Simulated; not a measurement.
Worked example: self-consistent single point of Pt3Pb (P4mm, 4 atoms in the cell) in the unnamed code.

Method: LDA (PW92), default PAW files made with PBE (plane waves; the unnamed code).

```
Pt3Pb
1.0
    4.12023     0.00000     0.00000
    0.00000     4.12023     0.00000
    0.00000     0.00000     4.12023
Pt Pb
3 1
Cartesian
  2.06011   0.00000   2.06011
  0.05000   2.06011   2.06011
  2.06011   2.06011   0.00000
  0.00000   0.00000   0.00000
```

Reference input (self-consistent single point, DFT, LDA (PW92), plane waves, default PAW files made with PBE): basis.ecutwfc = 420 eV; kpoints.mp_grid.grid = 8 8 8; hamiltonian.xc = lda; hamiltonian.pseudopotentials = {kind: paw} (the program's default PAW files); scf.occupations.method = fermi_dirac; scf.occupations.width = 0.1 eV. This run's input differs from it in these lines:

Unnamed-code input:
```diff
@@ -13,3 +13,3 @@
 kpoints:
-  mp_grid: { grid: [8, 8, 8] }
+  mp_grid: { grid: [13, 13, 13] }
 hamiltonian:
@@ -18,3 +18,3 @@
 scf:
-  occupations: { method: fermi_dirac, width: 0.1 }
+  occupations: { method: cold, width: 0.2 }
 output:
```

Log, with long lists cut:

```
SCF iter   1: F=—  HF=-48337.478850 eV  |F-HF|=—  |Δ(HF+E_count)|=         —  Δρ=6.06e-3  dr2=7.20e-3  ethr=1.77e-3  ⟨swp⟩=6.0  Hψ=30471  notcnv=0
all-band conjugate gradients solve this SCF's bands
preconditioner: auto → Kerker (q_TF=auto, 2.715 Å⁻¹)
SCF iter   2: F=—  HF=-48337.478459 eV  |F-HF|=—  |Δ(HF+E_count)|=   3.91e-4  S|Δr|=    0.00e0  Δρ=3.26e-3  dr2=2.06e-3  ethr=1.06e-5  ⟨swp⟩=2.1  Hψ=12842  notcnv=0  defer=1
SCF iter   3: F=—  HF=-48337.477893 eV  |F-HF|=—  |Δ(HF+E_count)|=   5.65e-4  S|Δr|=    0.00e0  Δρ=2.15e-4  dr2=1.98e-5  ethr=3.02e-6  ⟨swp⟩=2.1  Hψ=10534  notcnv=0  defer=1
SCF iter   4: F=—  HF=-48337.477909 eV  |F-HF|=—  |Δ(HF+E_count)|=   1.57e-5  S|Δr|=    0.00e0  Δρ=5.01e-5  dr2=2.13e-6  ethr=2.91e-8  ⟨swp⟩=2.1  Hψ=13961  notcnv=0  defer=1
SCF iter   5: F=—  HF=-48337.477908 eV  |F-HF|=—  |Δ(HF+E_count)|=   4.96e-7  S|Δr|=    0.00e0  Δρ=1.25e-5  dr2=2.77e-7  ethr=3.14e-9  ⟨swp⟩=2.0  Hψ=9441  notcnv=0  defer=1
SCF iter   6: F=-48337.477908 eV  HF=-48337.477908 eV  |F-HF|=1.22e-8  |Δ(HF+E_count)|=   8.48e-8  S|Δr|=    0.00e0  Δρ=4.07e-6  dr2=1.75e-8  ethr=1.47e-10  ⟨swp⟩=9.2  Hψ=35978  notcnv=0
SCF 1 converged in 6 iterations: F = -48337.477908 eV  dr2 = 1.75e-8
Stability not checked (fill_not_monotonic)
Free energy (F): -48337.477908 eV
Internal energy: -48337.488808 eV  (E = F + TS)
E sigma→0 (E₀):  -48337.481542 eV
Entropy (-TS):   0.010900 eV (2.725 meV/atom)
Fermi energy:    19.613235 eV
--- Forces (eV/Å), atoms counted from 1 ---
  atom   1  Pt     0.16400124     0.00000000     0.00000000
  atom   2  Pt    -0.24886638    -0.00000000     0.00000000
  atom   3  Pt     0.16400124     0.00000000     0.00000000
  atom   4  Pb    -0.07913650    -0.00000000     0.00000000
--- Stress (GPa, compression-positive) ---
      -10.938474       0.000000       0.000000
        0.000000     -11.008719       0.000000
        0.000000       0.000000     -11.008719
  P = ⅓ Tr σ = -10.9853 GPa (-109.853 kbar)
  The stress holds the Pulay correction. Without it, at fixed plane waves, as pw.x and ABINIT print it: P = -11.0187 GPa
```

The run converged in 6 iterations. Against the reference run the free energy goes up by 5.7 meV/atom, the pressure hardly changes (-10.91 to -10.99 GPa) and the largest force moves little (0.245 to 0.249 eV/Å).

The starting cell comes from a database of computed structures (which also holds hypothetical and non-ambient phases and stackings), without a prior relaxation at this level. Its lattice was rescaled by up to half a per cent. One atom was moved a little off its site on purpose. Spin polarisation is off. With a pressure of about -11 GPa the cell is away from its equilibrium volume at this level. The unnamed code's pressure includes its estimate of the finite-basis (Pulay) stress.

Cost on one core of a shared machine: roughly 40 s.
